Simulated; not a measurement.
We look at the energy change from cell B to cell A (2 Ga replaced by Al). Reaction: cell B + 2 Al (fcc) → cell A + 2 Ga (Cmce). A negative value means that the right-hand side lies lower.

Cell A: a periodic stack of composition Al18Ga4As9, 3.76 g/cm³, strained in plane, with a, b and their angle held at those of Al (fcc, Fm-3m); spin state with PBE: run without spin, k-point mesh 9×9×1.
```
CELL_PARAMETERS angstrom
      4.04111     0.00000     0.00073
      0.00000     4.04111    -0.00073
      2.02759    -2.02759    38.92392
ATOMIC_POSITIONS crystal
  As 0.00217 0.99801 0.99688
  Al 0.48238 0.01753 0.03617
  As 0.46409 0.53609 0.07302
  Al 0.94543 0.55467 0.11004
  As 0.92690 0.07312 0.14672
  Ga 0.40822 0.09174 0.18392
  As 0.38984 0.61035 0.22091
  Ga 0.87118 0.62884 0.25793
  As 0.85251 0.14746 0.29495
  Ga 0.33389 0.16613 0.33197
  As 0.31540 0.68479 0.36898
  Ga 0.79679 0.70317 0.40598
  As 0.77817 0.22185 0.44318
  Al 0.25972 0.24037 0.47985
  As 0.24114 0.75904 0.51688
  Al 0.72258 0.77733 0.55373
  As 0.70306 0.29712 0.59302
  Al 0.18089 0.31875 0.63772
  Al 0.67806 0.82200 0.64397
  Al 0.65336 0.34660 0.69316
  Al 0.15483 0.84509 0.69033
  Al 0.12836 0.37158 0.74316
  Al 0.62837 0.87160 0.74318
  Al 0.60225 0.39773 0.79543
  Al 0.10278 0.89720 0.79447
  Al 0.07663 0.42331 0.84674
  Al 0.57665 0.92332 0.84672
  Al 0.55014 0.44978 0.89957
  Al 0.05165 0.94831 0.89673
  Al 0.02380 0.47584 0.95218
  Al 0.52705 0.97301 0.94593
```

Cell B: a periodic stack of composition Al16Ga6As9, 3.98 g/cm³, strained in plane, with a, b and their angle held at those of Al (fcc, Fm-3m); spin state with PBE: run without spin, k-point mesh 9×9×1.
```
CELL_PARAMETERS angstrom
      4.04111     0.00000     0.00105
      0.00000     4.04111    -0.00105
      2.03062    -2.03062    38.96629
ATOMIC_POSITIONS crystal
  As 0.00238 0.99788 0.99670
  Al 0.48254 0.01730 0.03598
  As 0.46435 0.53582 0.07262
  Ga 0.94544 0.55457 0.11001
  As 0.92686 0.07322 0.14696
  Ga 0.40821 0.09167 0.18399
  As 0.38986 0.61031 0.22096
  Ga 0.87115 0.62879 0.25796
  As 0.85249 0.14744 0.29495
  Ga 0.33384 0.16610 0.33194
  As 0.31536 0.68481 0.36894
  Ga 0.79672 0.70316 0.40591
  As 0.77827 0.22180 0.44294
  Ga 0.25962 0.24039 0.47988
  As 0.24087 0.75930 0.51728
  Al 0.72235 0.77749 0.55392
  As 0.70293 0.29733 0.59320
  Al 0.18077 0.31878 0.63794
  Al 0.67810 0.82202 0.64409
  Al 0.65336 0.34664 0.69327
  Al 0.15483 0.84510 0.69047
  Al 0.12837 0.37163 0.74322
  Al 0.62838 0.87164 0.74323
  Al 0.60229 0.39778 0.79542
  Al 0.10283 0.89724 0.79447
  Al 0.07668 0.42332 0.84668
  Al 0.57669 0.92333 0.84667
  Al 0.55015 0.44977 0.89943
  Al 0.05169 0.94831 0.89663
  Al 0.02383 0.47572 0.95196
  Al 0.52707 0.97305 0.94581
```

Reference: Ga (Cmce), 4 atoms in the cell, k-point mesh 16×16×14 on the run's own vectors. Conventional cell: a = 4.591 Å, b = 7.735 Å, c = 4.577 Å, α = β = γ = 90.00°.

Reference: Al (fcc, Fm-3m), 2 atoms in the cell, the relaxed perfect crystal repeated, atoms not moved again, k-point mesh 9×9×18 on the run's own vectors.

All numbers come from an electronic-structure code, plane waves with PAW, the program's default PAW set, cutoff 420 eV, 500 eV for r2SCAN. The structures are at rest with PBE, within the held lattices; other levels are single points on them. Neutral cells; Fermi-Dirac smearing of at most 0.10 eV in the solids, energies taken to zero width. The lattices are those relaxed with PBE or held as stated, so at other levels the solids can be strained, which adds to the spread. Larger cells are relaxed from a start prepared with the learned potential CHGNet, on a coarser mesh till forces fall under 0.03 eV/Å, which some starts already meet. A dispersion term (D3(BJ), or D4 for r2SCAN) was computed beside these levels and is taken off wherever the name lacks it. The PAW files were made for PBE and serve at the other functionals too. Space groups of crystals are read within 0.01 Å. No zero-point or thermal terms. No structure search was made; lower ones may exist. No correction for cell size. Cell A has symmetry I-4m2 within 0.02 Å and got no random move, so less symmetric positions, which may lie lower, weren't tried. Cell B has symmetry I-4m2 within 0.02 Å and got no random move, so less symmetric positions, which may lie lower, weren't tried.

### Question
What value does PBE give?

### Answer
-0.54 eV, for cell B + 2 Al (fcc) → cell A + 2 Ga (Cmce).

### Question
List the value at the remaining levels and say how far they part.

### Answer
```json
[
 {"Level": "r2SCAN", "value (eV)": "-0.69", "less PBE": "-0.15"}
]
```

The levels shown span 0.15 eV, from r2SCAN (-0.69) to PBE (-0.54).
